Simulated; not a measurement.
## Effect of biaxial strain −0.50 %, plane normal [001], relaxed out of plane on NaCl

The parent structure is NaCl in the rock salt structure (space group Fm-3m, No. 225; a = 5.696 Å). Axes: x, y, z lie along the cube axes.

The change: biaxial strain −0.50 %, plane normal [001], relaxed out of plane (Cartesian); in-plane vectors clamped, the third vector and the atoms free.

All numbers come from DFT with PBE, PAW potentials and a 420 eV plane-wave cutoff, no spin-orbit coupling. Γ-centred 10×10×10 mesh, Fermi–Dirac width 0.05 eV.

| quantity | base | changed | shift |
|---|---|---|---|
| volume per atom | 23.09 Å³ | 22.92 Å³ | -0.17 Å³ |
| energy relative to the base (free energy F) | 0 meV/atom | +0.2 meV/atom | +0.2 meV/atom |
| pressure (mean of the normal stresses, compression positive) | 0.00 GPa | 0.19 GPa | +0.185 GPa |
| band gap | 5.00 eV | 5.02 eV | +0.02 eV |
| gap character | direct at Γ | direct at Γ | – |
| electron mass | 0.40 mₑ (at Γ) | 0.40 mₑ (at Γ) | – |
| valence-band top at Γ (three highest levels, from the VBM) | 0.00, 0.00, 0.00 eV | 0.00, -0.01, -0.01 eV | – |
| out-of-plane strain | – | +0.25 % | – |
| mean in-plane stress (compression positive) | – | +0.3 GPa | – |

Final structure (turned so that z lies along the plane normal):

```yaml
crystal:
  lattice:
    - [4.00722, 0.00000, 0.00000]
    - [0.00000, 4.00722, 0.00000]
    - [2.00361, -2.00361, 2.85489]
  atoms:
    - { symbol: Na, position: [0.00000, 0.00000, 0.00000] }
    - { symbol: Cl, position: [0.50000, 0.50000, 0.00000] }
```

Effective masses come from finite differences of ±0.01 Å⁻¹. Stability against distortions was not tested. k-point labels follow each cell's own Brillouin zone.
